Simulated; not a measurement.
The parent structure is AlAs in the zinc blende structure (space group F-43m, No. 216; a = 5.674 Å).

It is then changed as follows: every Al is replaced by B, then cell and atoms are relaxed.

Levels (PAW, earlier PAW set): PBEsol (420 eV, no spin-orbit coupling); r2SCAN (500 eV, scalar-relativistic without spin-orbit coupling); HSE06 (420 eV, no spin-orbit coupling); PBEsol+SOC (420 eV, with spin-orbit coupling); HSE06+SOC (420 eV, spin-orbit coupling included).

At the geometry relaxed with PBEsol, these levels gave the following band gaps, in shuffled order: (a) 1.02 eV, (b) 1.37 eV, (c) 1.82 eV, (d) 1.75 eV, (e) 1.08 eV.

Match each gap to its level.

(a) PBEsol+SOC; (b) r2SCAN; (c) HSE06; (d) HSE06+SOC; (e) PBEsol.

Single points use the geometry relaxed with PBEsol. HSE06 gaps are upper bounds (no full band path). Differences between runs with and without spin-orbit coupling are approximate. Whether these cells are dynamically stable was not tested.
